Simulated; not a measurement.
SiC (zinc blende, 3C), cut as [110] fin, 1.20 nm by 4.34 nm, 6 periods a cell, H-ended

Cell contents Si522C522H240 (1284 atoms). Periodic boundary conditions, with empty space along the open directions.

The numbers are results of PBE, support functions at accuracy medium on the grid of 420 eV (PAW), not measurements.

Basis: localised support functions (accuracy medium) on a full density matrix. k-points: zone centre alone; occupations: fixed; spin polarisation not allowed. No spin-orbit coupling.

 The period along the axis is held at the bulk value.

The electronic character comes out as not metallic. The gap at the zone centre of the supercell (an upper bound where the edges lie off it) comes out as 1.06 eV and the weight of the highest filled level on the ending comes out as 0.07. The weight of the lowest empty level on the ending is 0.02. The change of bonding against the cut comes out as none. The number of neighbours within 2.263 Å (ending not counted) comes out as 2 for 84 atoms, 3 for 156 atoms, 4 for 804 atoms and the mean C-C distance (least to greatest) is 1.633 Å (1.627 to 1.635). The mean C-Si distance (least to greatest) comes out as 1.901 Å (1.857 to 1.952) and the cost of relaxation and final run is very roughly 20 core-hours.
